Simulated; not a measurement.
Starting geometry of a relaxation of a model of amorphous Si$_{24}$O$_{53}$Ta$_{2}$, as a machine-learned potential (CHGNet) left it. It is a model cell: composition and starting density were chosen by hand, and all elements were melted together.

```
Ta2O53Si24
1.0
   10.56864     0.00000     0.00000
    0.00000    10.56864     0.00000
    0.00000     0.00000    10.56864
Si O Ta
24 53 2
Direct
  0.65954   0.86240   0.97188
  0.23552   0.71872   0.60259
  0.07025   0.45467   0.17152
  0.76267   0.56811   0.76363
  0.06342   0.72327   0.08084
  0.55753   0.20660   0.75622
  0.23698   0.93341   0.02855
  0.80708   0.73462   0.16462
  0.90079   0.40968   0.58449
  0.51320   0.37085   0.36677
  0.19212   0.12227   0.91635
  0.00144   0.02218   0.72034
  0.44305   0.12357   0.49829
  0.58402   0.77521   0.77824
  0.36896   0.47593   0.59467
  0.33900   0.48028   0.14391
  0.97690   0.74585   0.69519
  0.75706   0.07499   0.86375
  0.81408   0.74193   0.43898
  0.36345   0.35801   0.88077
  0.79927   0.32248   0.80842
  0.13180   0.52031   0.45860
  0.53257   0.84558   0.49906
  0.19266   0.98298   0.51485
  0.77911   0.46073   0.87423
  0.72983   0.99820   0.99555
  0.72304   0.83096   0.82852
  0.29125   0.09938   0.50181
  0.32600   0.89642   0.15158
  0.42315   0.78387   0.40611
  0.43893   0.42070   0.24337
  0.51669   0.82336   0.91359
  0.25260   0.43254   0.49855
  0.20993   0.39280   0.15962
  0.88594   0.65884   0.78100
  0.29971   0.00479   0.90244
  0.91838   0.77158   0.06315
  0.24304   0.26653   0.91216
  0.87727   0.34223   0.44843
  0.49215   0.44642   0.50352
  0.15992   0.80337   0.99028
  0.11765   0.67886   0.69173
  0.05818   0.03233   0.57484
  0.67491   0.78442   0.10252
  0.06540   0.56854   0.06622
  0.47923   0.22274   0.38692
  0.85169   0.05081   0.74294
  0.37807   0.46474   0.99312
  0.52846   0.99800   0.47333
  0.32219   0.62729   0.19025
  0.02860   0.49421   0.56748
  0.06468   0.50430   0.32210
  0.82653   0.59016   0.41386
  0.78242   0.50181   0.62532
  0.35722   0.62791   0.62716
  0.92039   0.31983   0.70996
  0.79343   0.58189   0.17842
  0.66051   0.38400   0.32010
  0.18673   0.91716   0.37692
  0.94052   0.37034   0.17687
  0.14456   0.06134   0.05496
  0.01108   0.87646   0.76609
  0.91307   0.77608   0.55430
  0.10899   0.75173   0.22550
  0.61603   0.07171   0.79792
  0.67529   0.29692   0.71657
  0.80178   0.21444   0.91686
  0.84130   0.80492   0.29969
  0.61833   0.62451   0.76294
  0.51618   0.82946   0.65326
  0.35446   0.41353   0.73524
  0.46766   0.18724   0.63553
  0.25402   0.87073   0.60689
  0.48775   0.26762   0.87929
  0.18777   0.66945   0.45720
  0.67016   0.78324   0.47234
  0.08435   0.11521   0.80854
  0.82397   0.44747   0.30300
  0.27705   0.78505   0.28545
```

Level of theory: PBE, scalar-relativistic without spin-orbit coupling (plane waves to 420 eV, PAW). Sampling: the zone centre alone; Fermi-Dirac width 0.02 eV; no spin polarisation. The cell is held.

Cut-offs for bonds: Si-Si 2.60 Å, Si-O 1.90 Å, Si-Ta 2.78 Å, O-O 1.58 Å, O-Ta 2.60 Å, Ta-Ta 3.12 Å. Two cations that share two anions don't count as bonded, nor two that share one unless they lie closer than Si-Si 2.38 Å, Si-Ta 2.71 Å, Ta-Ta 3.04 Å.

### Question
What does the relaxation do?

### Answer
The energy falls by 2 meV/atom in 7 steps, and the largest force component goes from 0.35 to 0.026 eV/Å. The run converged. Stress components of up to 3.8 GPa stay. Mean coordination at one set of cut-offs (metal atoms count anions alone where O, N, F or Cl are present): Si 4.00 to 4.00, O 2.02 to 2.02, Ta 5.50 to 5.50.

### Question
Which 12 atoms move most, and how (Å, apart from the cell's own change and a common shift)?

### Answer

```csv
atom,dx,dy,dz
O53,-0.13,-0.03,0.02
O31,-0.05,-0.11,-0.02
O61,0.01,-0.08,-0.09
O77,0.08,-0.02,-0.09
O51,-0.07,0.09,-0.03
O26,0.11,-0.01,0.03
O29,0.03,-0.07,-0.09
O59,0.10,0.03,-0.04
O41,0.03,-0.06,-0.09
Si7,0.04,-0.06,-0.09
O50,0.01,-0.06,0.09
O65,0.02,0.02,0.10
```
